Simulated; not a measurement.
**How the equilibrium volume per atom of ScSi (Cmcm, No. 63; structure not from a measured cell) moves with the method**

No measured value is used here.

| level (code) | value (Å³/atom) |
|---|---|
| LDA | 17.17 |
| PBE | 18.16 |
| PBEsol | 17.64 |
| PBE-D3(BJ) | ? |
| PBE-D4 | 17.60 |
| r²SCAN | 18.09 |
| r²SCAN-D4 | 17.91 |
| r²SCAN+rVV10 | ? |

### Question
Fill in the missing entries.

### Answer

- PBE-D3(BJ), value (Å³/atom): 17.47
- r²SCAN+rVV10, value (Å³/atom): 17.97

LDA, PBE, PBEsol, PBE-D3(BJ), PBE-D4, r²SCAN, r²SCAN-D4, r²SCAN+rVV10: the relaxation could not lower the start's symmetry, so the cell can be a saddle point above a distorted one. The program's density-functional and Hartree–Fock values are scalar-relativistic unless marked +SOC, with PAW data made under PBE.
